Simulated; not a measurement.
We look at the energy of configuration A over configuration B. The value is E(A) − E(B).

Cell A: a supercell of 72 sites of AlN (wurtzite, P6₃mc) with C off the lattice sites (1 N at 1.33 Å); spin state with PBE: run without spin, k-point mesh 3×3×2.
```xyz
73
Lattice="9.3906 0.0000 0.0000 -4.6953 8.1325 0.0000 0.0000 0.0000 10.0361" Properties=species:S:1:pos:R:3 pbc="T T T"
Al     1.5735     0.9050     2.4692
Al     0.0073     1.8136     5.0025
N      1.5456     0.8751     4.3807
N     -0.0058     1.8056     1.9195
Al     1.5299     0.8713     7.5683
Al    -0.0125     1.8020    10.0479
N      1.5370     0.8920     9.4552
N      0.0020     1.8106     6.9208
Al     0.0041     3.6237     2.4695
Al    -1.5487     4.5229     5.0068
N     -0.0351     3.6149     4.3810
N     -1.5618     4.5312     1.8975
Al    -0.0469     3.6036     7.5684
Al    -1.5712     4.5263    10.0318
N     -0.0253     3.5990     9.4553
N     -1.5713     4.5216     6.9167
Al    -1.5623     6.3285     2.4997
Al    -3.1206     7.2428     5.0064
N     -1.5529     6.3345     4.4216
N     -3.1188     7.2274     1.8976
Al    -1.5600     6.3306     7.5145
Al    -3.1279     7.2222    10.0318
N     -1.5577     6.3315     9.4285
N     -3.1324     7.2249     6.9163
Al     4.6807     0.9200     2.4853
Al     3.0653     1.5758     5.1631
N      4.6730     0.9250     4.4174
N      3.1284     1.7853     1.8262
Al     4.7269     0.8765     7.5631
Al     3.1306     1.8079     9.9420
N      4.7214     0.8917     9.4549
N      3.1311     1.6733     7.0489
Al     3.1390     3.6198     2.2632
Al     1.3321     4.5806     5.1626
N      2.7870     3.4174     5.2793
N      1.5448     4.5292     1.8276
Al     3.1096     3.6051     7.3025
Al     1.5646     4.5207     9.9429
N      3.1313     3.6172     9.3488
N      1.4479     4.5895     7.0479
Al     1.5710     6.3065     2.4857
Al     0.0157     7.2401     5.0051
N      1.5705     6.2988     4.4177
N      0.0048     7.2330     1.9308
Al     1.5552     6.3694     7.5633
Al     0.0009     7.2313    10.0561
N      1.5661     6.3565     9.4551
N      0.0060     7.2348     6.9132
Al     7.8225     0.9035     2.5154
Al     6.2621     1.8191     5.0102
N      7.8171     0.9003     4.4251
N      6.2610     1.8110     1.9160
Al     7.8259     0.9059     7.5156
Al     6.2682     1.8096    10.0381
N      7.8245     0.9049     9.4329
N      6.2583     1.8078     6.9215
Al     6.2614     3.6282     2.4716
Al     4.9333     4.6561     5.0357
N      6.3443     3.6099     4.3893
N      4.7326     4.5414     1.8004
Al     6.2696     3.6119     7.5246
Al     4.6983     4.5216     9.9413
N      6.2764     3.6060     9.4201
N      4.7537     4.5536     6.9238
Al     4.7059     6.3216     2.4716
Al     3.1392     7.2268     5.0106
N      4.7303     6.4010     4.3894
N      3.1323     7.2301     1.9159
Al     4.6958     6.3372     7.5246
Al     3.1345     7.2373    10.0380
N      4.6943     6.3461     9.4201
N      3.1279     7.2297     6.9218
C      3.4503     3.7987     4.1865
```

Cell B: a supercell of 72 sites of AlN (wurtzite, P6₃mc) with C off the lattice sites (3 N at 1.97 Å and 3 Al at 2.06 Å); spin state with PBE: run without spin, k-point mesh 3×3×2.
```
CELL_PARAMETERS angstrom
      9.39063     0.00000     0.00000
     -4.69532     8.13253     0.00000
      0.00000     0.00000    10.03608
ATOMIC_POSITIONS crystal
  Al 0.22170 0.11006 0.24975
  Al 0.10989 0.22161 0.49696
  N  0.22207 0.11081 0.43884
  N  0.11076 0.22204 0.19154
  Al 0.22465 0.11597 0.74595
  Al 0.10927 0.22130 0.00450
  N  0.21349 0.09366 0.93543
  N  0.10717 0.22025 0.68521
  Al 0.22170 0.44497 0.24975
  Al 0.11104 0.55563 0.49914
  N  0.22207 0.44459 0.43884
  N  0.11054 0.55612 0.19064
  Al 0.22465 0.44201 0.74595
  Al 0.10694 0.55972 0.00108
  N  0.21349 0.45317 0.93543
  N  0.11138 0.55528 0.68810
  Al 0.22285 0.77809 0.25039
  Al 0.11104 0.88875 0.49914
  N  0.22283 0.77808 0.43975
  N  0.11054 0.88775 0.19064
  Al 0.22139 0.77736 0.74761
  Al 0.10694 0.88055 0.00108
  N  0.22226 0.77779 0.93950
  N  0.11138 0.88943 0.68810
  Al 0.55638 0.11028 0.24925
  Al 0.44506 0.22161 0.49696
  N  0.55621 0.11046 0.43864
  N  0.44462 0.22204 0.19154
  Al 0.55540 0.11127 0.74853
  Al 0.44536 0.22130 0.00450
  N  0.55520 0.11146 0.94022
  N  0.44642 0.22025 0.68521
  Al 0.55661 0.44497 0.24975
  Al 0.44506 0.55678 0.49696
  N  0.55585 0.44459 0.43884
  N  0.44462 0.55591 0.19154
  Al 0.55070 0.44201 0.74595
  Al 0.44536 0.55739 0.00450
  N  0.57301 0.45317 0.93543
  N  0.44642 0.55950 0.68521
  Al 0.55638 0.77943 0.24925
  Al 0.44474 0.88904 0.49967
  N  0.55621 0.77908 0.43864
  N  0.44414 0.88874 0.18902
  Al 0.55540 0.77746 0.74853
  Al 0.44419 0.88876 0.99840
  N  0.55520 0.77708 0.94022
  N  0.44465 0.88899 0.69034
  Al 0.88723 0.11028 0.24925
  Al 0.77763 0.22192 0.49967
  N  0.88759 0.11046 0.43864
  N  0.77793 0.22252 0.18902
  Al 0.88921 0.11127 0.74853
  Al 0.77790 0.22248 0.99840
  N  0.88959 0.11146 0.94022
  N  0.77767 0.22202 0.69034
  Al 0.88858 0.44382 0.25039
  Al 0.77792 0.55563 0.49914
  N  0.88858 0.44383 0.43975
  N  0.77892 0.55612 0.19064
  Al 0.88931 0.44528 0.74761
  Al 0.78611 0.55972 0.00108
  N  0.88887 0.44441 0.93950
  N  0.77724 0.55528 0.68810
  Al 0.88858 0.77809 0.25039
  Al 0.77763 0.88904 0.49967
  N  0.88858 0.77808 0.43975
  N  0.77793 0.88874 0.18902
  Al 0.88931 0.77736 0.74761
  Al 0.77790 0.88876 0.99840
  N  0.88887 0.77779 0.93950
  N  0.77767 0.88899 0.69034
  C  0.33333 0.33333 0.90942
```

Plane-wave PAW calculations with the program, its default PAW set, cutoff 420 eV. The structures are at rest with PBE, within the held lattices; other levels are single points on them. HSE06 runs on coarser k-point meshes, mended by the PBE difference between the two meshes. Neutral cells; Fermi-Dirac smearing of at most 0.05 eV in the solids, energies taken to zero width. The lattices are those relaxed with PBE, so at other levels the solids can be strained, which adds to the spread. Larger cells are relaxed from a start prepared with the learned potential CHGNet, on a coarser mesh till forces fall under 0.03 eV/Å, which some starts already meet. A dispersion term (D3(BJ), or D4 for r2SCAN) was computed beside these levels and is taken off wherever the name lacks it. No zero-point or thermal terms. No structure search was made; lower ones may exist. Values are for these cell sizes. No spin-polarised state was tried for either cell; an open-shell one may lie lower, above all for the threefold-symmetric cell B, and would change both the difference and its spread over the levels. Cell A has symmetry Cm within 0.02 Å and got no random move, so less symmetric positions, which may lie lower, weren't tried. Cell B has symmetry P3m1 within 0.02 Å and got no random move, so less symmetric positions, which may lie lower, weren't tried.

**Question.** What is the computed value (HSE06)?

**Answer.** -2.57 eV for A less B, so A lies lower.

**Question.** List the value at the remaining levels and say how far they part.

**Answer.** 
```
Level  value (eV)  less HSE06
-----  ----------  ----------
PBE         -2.02        0.55
```

The levels shown span 0.55 eV, from HSE06 (-2.57) to PBE (-2.02).
